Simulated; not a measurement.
A 97-atom cell of O interstitial started as a split pair with O in alpha cristobalite, charge −2, off equilibrium (a step of a relaxation). The numbers are results of PBE, PAW (plane waves to 420 eV), not measurements. 2×2×2 shifted k-points, no spin polarisation. The relaxation began from the geometry relaxed at the charge before, with small random moves. Other starts of this defect can end lower.

```
97
Lattice="10.166 0.000 0.000 0.000 10.166 0.000 0.000 0.000 14.198" Properties=species:S:1:pos:R:3 pbc="T T T"
Si     1.022     4.018     1.809
Si     1.443     1.481    -0.009
Si     3.598     3.559     3.575
Si     3.930     1.054     5.365
O      1.189     0.415     1.187
O      1.264     2.987     0.556
O      2.110     3.781     2.967
O      2.918     1.230     6.488
O      3.791     2.038     4.056
O      3.819     4.580     4.830
O      4.669     3.911     2.385
Si     0.993     3.891     8.811
Si     1.263     1.310     6.929
Si     3.524     3.584    10.589
Si     4.055     1.088    12.434
O      0.429     1.244    12.940
O      1.732     0.556     8.466
O      1.121     2.849     7.682
O      1.998     3.711    10.112
O      2.967     1.311    13.630
O      3.777     2.084    11.190
O      3.802     4.641    11.813
O      4.542     3.865     9.359
Si     0.996     9.055     1.730
Si     1.491     6.533    -0.050
Si     3.569     8.640     3.530
Si     3.998     6.109     5.351
O      0.466     6.444     5.927
O      1.266     5.523     1.188
O      1.284     8.069     0.454
O      2.051     8.768     2.930
O      3.009     6.411     6.594
O      3.729     7.114     4.085
O      3.829     9.696     4.721
O      4.598     8.845     2.276
Si     1.166     9.322     8.877
Si     1.486     6.591     7.189
Si     3.668     8.730    10.629
Si     4.071     6.135    12.367
O      0.465     6.224    12.918
O      1.222     5.437     8.297
O      1.401     8.050     7.832
O      2.132     8.853    10.209
O      3.013     6.429    13.574
O      3.969     7.201    11.161
O      3.997     9.718    11.917
O      4.684     9.064     9.404
Si     6.219     4.087     1.926
Si     6.572     1.537     0.092
Si     8.754     3.478     3.695
Si     9.449     1.060     5.437
O      5.471     1.190     5.837
O      6.254     0.447     1.240
O      6.491     3.032     0.695
O      7.223     3.896     3.144
O      8.073     1.517     6.360
O      8.803     1.977     4.024
O      9.077     4.610     4.832
O      9.693     3.887     2.359
Si     6.067     4.002     8.797
Si     6.638     1.523     6.913
Si     8.592     3.610    10.626
Si     9.052     1.061    12.435
O      5.534     1.396    13.036
O      6.428     0.507     8.218
O      6.311     3.024     7.555
O      7.069     3.738    10.067
O      8.081     1.330    13.717
O      8.751     2.099    11.231
O      8.799     4.654    11.865
O      9.634     3.890     9.451
Si     6.131     9.068     1.765
Si     6.582     6.558     0.009
Si     8.690     8.710     3.577
Si     9.148     6.127     5.324
O      5.537     6.303     5.843
O      6.362     5.595     1.285
O      6.353     8.106     0.463
O      7.157     8.771     2.959
O      8.084     6.365     6.551
O      8.848     7.164     4.111
O      9.004     9.780     4.654
O      9.657     8.826     2.230
Si     6.194     9.201     8.796
Si     6.575     6.573     7.080
Si     8.743     8.741    10.603
Si     9.094     6.163    12.385
O      5.577     6.175    12.991
O      6.271     5.554     8.317
O      6.367     8.092     7.611
O      7.232     8.880    10.012
O      8.111     6.444    13.654
O      8.884     7.207    11.172
O      8.840     9.711    11.931
O      9.827     9.129     9.508
O     -0.029     0.219     6.837
O      0.679     1.964     5.410
```

Question: Which atoms (counted from 1) feel the largest forces, and how much energy is released by the end of this relaxation?

Answer: 
```tsv
atom	Fx	Fy	Fz	size (eV/Å)
Si4	1.89	-1.04	-2.85	3.57
Si50	-0.43	2.63	-1.85	3.25
O8	-2.26	0.44	1.77	2.90
Si61	-2.03	0.28	1.67	2.64
Si36	0.54	-2.42	0.84	2.62
Si12	-0.39	1.56	1.51	2.21
```
Relaxation lowers the energy by 0.74 eV.
